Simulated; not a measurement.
Start of a relaxation of (AlN)7/(TiN)7 rock salt (110) superlattice on TiN (AlN held in this type, which need not be the stable form):

```
CELL_PARAMETERS angstrom
      3.00284     0.00000     0.00000
      0.00000     4.24761     0.00000
      0.00000     0.00000    20.26315
ATOMIC_POSITIONS crystal
  Al 0.00000 0.00000 0.00000
  N  0.00000 0.50000 0.00000
  Al 0.50000 0.50000 0.06876
  N  0.50000 0.00000 0.06876
  Al 0.00000 0.00000 0.13752
  N  0.00000 0.50000 0.13752
  Al 0.50000 0.50000 0.20628
  N  0.50000 0.00000 0.20628
  Al 0.00000 0.00000 0.27504
  N  0.00000 0.50000 0.27504
  Al 0.50000 0.50000 0.34381
  N  0.50000 0.00000 0.34381
  Al 0.00000 0.00000 0.41257
  N  0.00000 0.50000 0.41257
  Ti 0.50000 0.50000 0.48400
  N  0.50000 0.00000 0.48400
  Ti 0.00000 0.00000 0.55809
  N  0.00000 0.50000 0.55809
  Ti 0.50000 0.50000 0.63219
  N  0.50000 0.00000 0.63219
  Ti 0.00000 0.00000 0.70628
  N  0.00000 0.50000 0.70628
  Ti 0.50000 0.50000 0.78038
  N  0.50000 0.00000 0.78038
  Ti 0.00000 0.00000 0.85448
  N  0.00000 0.50000 0.85448
  Ti 0.50000 0.50000 0.92857
  N  0.50000 0.00000 0.92857
```

Method: PBE (plane waves to 420 eV, PAW). Scalar-relativistic, without spin–orbit coupling; the runs are not spin-polarised. Its k-point mesh 12×9×2, Fermi–Dirac width 0.05 eV.

Held fixed: cell quantities a, b, angles; free forces relaxed under 0.02 eV/Å.

What does it relax into, and how much energy is released?

The energy falls by 0.577 eV, and the end has space group Pmmm, which the start had and the run cannot lower.

```
CELL_PARAMETERS angstrom
      3.00284     0.00000     0.00000
      0.00000     4.24761     0.00000
      0.00000     0.00000    20.52198
ATOMIC_POSITIONS crystal
  Al 0.00000 0.00000 0.99810
  N  0.00000 0.50000 0.99944
  Al 0.50000 0.50000 0.06682
  N  0.50000 0.00000 0.06715
  Al 0.00000 0.00000 0.13688
  N  0.00000 0.50000 0.13687
  Al 0.50000 0.50000 0.20628
  N  0.50000 0.00000 0.20628
  Al 0.00000 0.00000 0.27569
  N  0.00000 0.50000 0.27569
  Al 0.50000 0.50000 0.34575
  N  0.50000 0.00000 0.34541
  Al 0.00000 0.00000 0.41447
  N  0.00000 0.50000 0.41313
  Ti 0.50000 0.50000 0.49079
  N  0.50000 0.00000 0.48312
  Ti 0.00000 0.00000 0.56159
  N  0.00000 0.50000 0.56009
  Ti 0.50000 0.50000 0.63078
  N  0.50000 0.00000 0.63372
  Ti 0.00000 0.00000 0.70628
  N  0.00000 0.50000 0.70628
  Ti 0.50000 0.50000 0.78178
  N  0.50000 0.00000 0.77884
  Ti 0.00000 0.00000 0.85098
  N  0.00000 0.50000 0.85247
  Ti 0.50000 0.50000 0.92178
  N  0.50000 0.00000 0.92944
```
